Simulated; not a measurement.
A structure of alpha-tellurene on alpha-tellurene off equilibrium:

```xyz
6
Lattice="4.1584 0.0000 0.0000 -2.0792 3.6013 0.0000 0.0000 0.0000 28.6540" Properties=species:S:1:pos:R:3 pbc="T T T"
Te     2.0792     1.2004     9.0000
Te     0.0000     0.0000    10.8384
Te     0.0000     2.4009    12.6768
Te     2.0792     2.4009    15.9768
Te     2.0792     0.0000    17.8152
Te     0.0000     1.2004    19.6536
```

Calculation: PBE+D3(BJ) (plane waves to 420 eV, PAW). Spin–orbit coupling is left out. Its k-point mesh 9×9×1, Fermi–Dirac width 0.01 eV. A dipole correction is on.

Problem. What forces act on the atoms (eV/Å, in the order given)?

Solution. 
```csv
atom,Fx,Fy,Fz
Te1,0.000,0.019,0.034
Te2,0.000,-0.026,-0.022
Te3,0.000,0.007,0.135
Te4,0.000,0.007,-0.135
Te5,0.000,-0.026,0.022
Te6,0.000,0.019,-0.034
```
